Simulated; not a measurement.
Starting structure for a constructed model of the (110) surface of bcc Ta, a layer of Cr in place of the third plane (bottom of the slab: a bare face, its two planes held).

```
CELL_PARAMETERS angstrom
      2.87436     0.00000     0.00000
     -0.95812     2.70998     0.00000
      0.00000     0.00000    27.50000
ATOMIC_POSITIONS crystal
  Ta 0.50000 0.50000 0.29341
  Ta 0.00000 0.00000 0.37875
  Ta 0.50000 0.50000 0.46409
  Cr 0.00000 0.00000 0.54267
  Ta 0.50000 0.50000 0.62125
  Ta 0.00000 0.00000 0.70659
```

These are PBE (plane waves to 420 eV, PAW) values and carry that method's errors.

Model: 6-atom slab, 11.4 Å thick at the start, 14x14x1 mesh, Fermi-Dirac 0.1 eV, dipole correction, 2 atoms held, the rest relaxed; start symmetry kept, larger cells not searched; spin-polarised, no spin-orbit, no U. Held atoms (counted from 1): 1, 2.

Problem. Which atoms move most when this structure relaxes, how far, and what energy is gained?

Solution. the energy falls by 0.21 eV. The run ends with a moment of 0.0 μB a cell. In PBE it is, or lies within 0.01 eV a 1x1 cell of, the lowest of the 2 structures of its composition computed so far; larger cells were not tried. Moves over a fifth of the largest (Å, atoms counted from 1):

```csv
atom,Δx,Δy,Δz
Ta6,0.00,0.00,-0.43
Ta5,0.00,0.00,-0.35
Cr4,0.00,0.00,-0.19
```

Path of the relaxation:

```
step  E − E_final (eV)  largest force component (eV/Å)
----  ----------------  ------------------------------
1                0.208                           0.873
2                0.067                           0.272
3                0.002                           0.075
4                0.000                           0.011
5                0.000                           0.011
```
